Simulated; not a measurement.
Start from GaSe in the beta-GaS type structure (space group P6_3/mmc, No. 194; a = 3.7536 Å, c = 16.1179 Å; layered, stacked along the Cartesian z axis). Axes: x lies along a and z along c of the hexagonal cell.

One thing is altered: tensile biaxial strain of 4.59 % in the plane normal to [001], as in epitaxy on a mismatched substrate; the out-of-plane cell vector and the atoms relax.

Level of theory: r2SCAN+rVV10 (plane waves to 500 eV, PAW, spin-orbit coupling left out).

Base, band edges from the VBM (valence, conduction): K -2.33, 1.70; H -2.07, 1.95; M -1.92, 1.49; L -2.19, 1.74; A -0.80, 2.00; Γ 0.00, 1.47 eV.

**Question.** Give the band edges at the high-symmetry points of the new zone, measured from its valence-band maximum.

**Answer.** 
| point | valence edge (eV) | conduction edge (eV) |
|---|---|---|
| Γ | 0.00 | 0.43 |
| M | -1.86 | 1.11 |
| K | -2.32 | 1.77 |
| A | -0.89 | 1.04 |
| L | -2.15 | 1.40 |
| H | -2.01 | 2.04 |

The gap is 0.43 eV, direct at Γ.

Stability against distortions was not tested.

The program is a code for electronic structure.
